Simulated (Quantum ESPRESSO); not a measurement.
## One base run on InP (F-43m, 2 atoms in the cell) and variants with one to three settings moved

```yaml
crystal:
  lattice:
    - [-2.94135, 0.00000, 2.94135]
    - [0.00000, 2.94135, 2.94135]
    - [-2.94135, 2.94135, 0.00000]
  atoms:
    - { symbol: In, position: [0.00000, 0.00000, 0.00000] }
    - { symbol: P, position: [0.25000, 0.25000, 0.25000] }
```

Base run A: Quantum ESPRESSO with PBE, GBRV 1.5 ultrasoft (PBE) pseudopotentials, self-consistent single point.

Its settings: ecutwfc = 40 Ry; ecutrho = 200 Ry; occupations = smearing; smearing = gaussian; degauss = 0.00147 Ry; potentials = {In: in_pbe_v1.4.uspp.F.UPF, P: p_pbe_v1.5.uspp.F.UPF}; K_POINTS = automatic 5 5 5 0 0 0; conv_thr = 1e-11 Ry.

The starting cell comes from a database of computed structures (which also holds hypothetical and non-ambient phases and stackings), without a prior relaxation at this level. Its lattice was rescaled by a random factor within 2.5 % of one.

ΔF is the free energy per atom less that of run A. A dash stands where there is no value to compare (another energy zero or no entropy term, no result, no spin, no clean gap, or a mesh too coarse for one). Total energies depend on the potentials, the functional and any Hubbard or dispersion term, so they are compared only between runs that share all of them.

| run | change | ΔF (meV/atom) | pressure (GPa) | gap on the mesh (eV) | k-points | valence electrons |
|---|---|---|---|---|---|---|
| A | base | 0.00 | 1.88 | 0.625 | 10 | 18 |
| B | nosym: default → true | 0.00 | 1.88 | 0.625 | 63 | 18 |
| C | ecutrho: 200 Ry → 120 Ry | -7.1 | 2.07 | 0.630 | 10 | 18 |
| D | 2 x 2 x 2 supercell, mesh divided and rounded up; K_POINTS: automatic 5 5 5 0 0 0 → automatic 3 3 3 0 0 0 | -11.4 | 1.85 | 0.628 | 4 | 144 |
| E | K_POINTS: automatic 5 5 5 0 0 0 → automatic 4 4 4 0 0 0 | 37.3 | 2.03 | 0.616 | 8 | 18 |
| F | ecutwfc: 40 Ry → 70 Ry; ecutrho: 200 Ry → default; pseudopotentials: {In: in_pbe_v1.4.uspp.F.UPF, P: p_pbe_v1.5.uspp.F.UPF} → {In: In.upf, P: P.upf} | – | 2.54 | 0.652 | 10 | 18 |
| G | ecutwfc: 40 Ry → 52 Ry; ecutrho: 200 Ry → 260 Ry | -25.7 | 2.47 | 0.625 | 10 | 18 |
| H | mixing_beta: default → 0.5; mixing_mode: default → local-TF | 0.00 | 1.88 | 0.625 | 10 | 18 |
| I | mixing_ndim: default → 16 | 0.00 | 1.88 | 0.625 | 10 | 18 |

Run G against A: The free energy falls by 25.7 meV/atom, the pressure goes from 1.88 to 2.47 GPa and the gap on the mesh stays at 0.625 eV.

Run F against A: Run F uses PseudoDojo fully relativistic norm-conserving (PBE) pseudopotentials, with spin–orbit coupling left off. The pressure goes from 1.88 to 2.54 GPa and the gap on the mesh goes from 0.625 to 0.652 eV.
